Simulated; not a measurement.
Model: beta-cristobalite SiO2(111) with single silanols, 2x2 cell, lowest Si atoms H-capped and held; cell 10.3 x 10.3 Å at 60°; in-plane lattice constant set by hand; about 7 Å thick over the host's atoms, 24 atoms held. Method: PBE-D3(BJ) (plane waves to 420 eV, PAW). Sampling: 1x1x1 k points. The slab states were run without spin polarisation. Slab thickness, cell and mesh are as stated and are not converged limits. No zero-point or entropy terms are included. Each state was relaxed from one prepared geometry.

End state of this step: the surface fragment of Si2Cl6 exchanges a second ligand with a neighbouring O-H group. Atoms near the product:

| atom | x (Å) | y (Å) | z (Å) |
|---|---|---|---|
| Si(0) | -0.076 | 0.313 | 7.579 |
| O(17) | 1.402 | 0.993 | 7.512 |
| O(48) | -0.774 | 0.869 | 9.001 |
| H(49) | 1.594 | 1.090 | 10.787 |
| O(52) | 2.723 | 4.011 | 9.216 |
| H(53) | 1.902 | 3.782 | 9.686 |
| O(54) | 5.037 | -0.488 | 9.180 |
| H(55) | 4.369 | -0.021 | 9.708 |
| Si(a0) | -1.468 | 2.186 | 9.719 |
| Si(a1) | -3.032 | 1.550 | 11.360 |
| Cl(a2) | -3.087 | -0.477 | 11.585 |
| Cl(a3) | -2.507 | 2.388 | 13.157 |
| Cl(a4) | -4.864 | 2.324 | 10.840 |
| Cl(a6) | 2.202 | -0.054 | 10.887 |
| Cl(a7) | 0.108 | 3.085 | 10.782 |

**Question.** What energy does it take to move HCl into the gas, one a cell, with the surface relaxed behind it, and what are its closest contacts before it leaves?

**Answer.** 0.24 eV. Its closest contacts to the rest of the cell: Cl(a6)...H(55) 2.47 Å, H(49)...Cl(a7) 2.49 Å, H(49)...H(53) 2.92 Å.

The cristobalite slab is an idealised model of a hydroxylated silica surface, not a relaxed bulk phase.
